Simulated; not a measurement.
The complex O vacancy + N on the O site + N on the O site in metastable polar orthorhombic HfO2 (the O(1) site; O(2) 2.55 Å away; O(1) 2.83 Å away) and its isolated parts, with the Fermi level 2.20 eV above the valence-band maximum, each in its stable bound charge state.

All values below come from PBE, PAW (plane waves to 420 eV). Set-up: 96-site cell; 2×2×2 shifted k-points; host gap 4.36 eV; charged states image-corrected; no spin–orbit coupling; not converged in cell size; flagged in the runs: for some of the defects a host whose relaxation on this sampling wasn't shown to rest, a strain field that reaches the edge of the cell.

```tsv
defect	charge	E_f, elements as references (eV)
O vacancy (broken-bond start) [the O(1) site; a neighbour pushed 0.95 Å away from the vacancy]	+2	5.08
N on the O site [the O(2) site]	−1	3.81
N on the O site [the O(2) site]	−1	3.81
O vacancy + N on the O site + N on the O site [started at the O(1) site; O(2) 2.55 Å away; O(1) 2.83 Å away]	0	12.18
```

Binding energy, the parts less the complex: 5.08 + 3.81 + 3.81 − (12.18) = 0.52 eV, bound. Both isolated nitrogens are taken on the O(2) site, though one of them starts on an O(1) site in the complex, so this value also holds the difference between the two sites.
